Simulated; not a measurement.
For MgSc3N (model structure, started from the Ni3MgC type, Pm-3m, No. 221, 5 atoms in the cell), LDA (PAW) gives:

| Quantity | Result |
|---|---|
| equilibrium lattice constant a | 4.423 Å |
| bulk modulus B0 | 102 GPa |
| cohesive energy | 5.41 eV/atom |

### Question
What does r²SCAN (plane waves, PAW) give for the same quantities?

### Answer

- lattice constant a: 4.512 Å (rises by 2.0 %)
- bulk modulus: 96.7 GPa (shrinks by 5.2 %)
- cohesive energy: 4.62 eV/atom (shrinks by 0.79 eV/atom)

Changes are worked out from the printed values.

Unless a cell is named, each level is at its own relaxed cell (LDA 17.31, r²SCAN 18.37 Å³/atom).

Caveats: the bulk modulus is −V dP/dV from two relaxed cells at ±2 % in volume (LDA, r²SCAN). The program's density-functional and Hartree–Fock values are scalar-relativistic unless marked +SOC, with PAW data made under PBE.

A model structure was made by putting elements into a prototype or built by hand; it is no filed structure, need not be a known phase, and can be a saddle point held by its symmetry.
